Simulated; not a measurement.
**Co, three planes-slab (1×1) on hcp Re, six planes-slab (1×1), started at antiparallel, shifted by (1/3,2/3) (facing atoms over hollows or bridges; layers strained to one cell; started ferromagnetic); the local minimum reached from a spacing of 2.2 Å, and another start can end elsewhere**

All values below come from PBE+D3(BJ) (plane waves to 420 eV, PAW). Spin–orbit coupling is left out. Its k-point mesh 18×18×1, Fermi–Dirac width 0.05 eV. A dipole correction is on.

```
Property                                                                                      Value
---------------------------------------------------------------------------------  ----------------
gap between facing atomic planes                                                             2.06 Å
step of the vacuum level across the stack (top less bottom)                                -0.41 eV
in-plane strain of Co, three planes-slab against the same thin slab relaxed alone           +13.0 %
interaction energy of the frozen layers                                               -357.5 meV/Å²
interaction energy without the D3 term at this geometry                               -278.9 meV/Å²
work functions of the lower and upper faces                                        4.95 and 4.54 eV
```

```
CoRe2
1.0
    2.74271     0.00000     0.00000
   -1.37136     2.37526     0.00000
    0.00000     0.00000    35.29000
Re Co
6 3
Direct
  0.33333   0.66667   0.25760
  0.66667   0.33333   0.31765
  0.33333   0.66667   0.38289
  0.66667   0.33333   0.44504
  0.33333   0.66667   0.50924
  0.66667   0.33333   0.57211
  0.00000   0.00000   0.63052
  0.66667   0.33333   0.68386
  0.00000   0.00000   0.73466
```
Starting moments (μB, in the order of the record's atoms Re Re Re Re Re Re Co Co Co): 0.0 0.0 0.0 0.0 0.0 0.0 1.7 1.7 1.7.
